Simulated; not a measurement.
A free zigzag chain of Nb atoms, off equilibrium:

```yaml
crystal:
  lattice:
    - [12.50000, 0.00000, 0.00000]
    - [0.00000, 11.00000, 0.00000]
    - [0.00000, 0.00000, 3.99500]
  atoms:
    - { symbol: Nb, position: [0.44830, 0.50000, 0.00000], spin: 2.0 }
    - { symbol: Nb, position: [0.55170, 0.50000, 0.50000], spin: 2.0 }
```

Level of theory: PBE (plane waves to 420 eV, PAW). Mesh 1×1×76. Collinear spin, started with parallel moments, which were not kept: the relaxation that starts from this geometry ended non-magnetic. Isolated but for its images some 11 Å away. A hypothetical model. Values not marked SOC lack spin–orbit coupling. Fermi–Dirac width 0.02 eV.

What forces act on the atoms (eV/Å, in the order given)?


```
atom      Fx     Fy     Fz
----  ------  -----  -----
Nb1    0.294  0.000  0.000
Nb2   -0.294  0.000  0.000
```
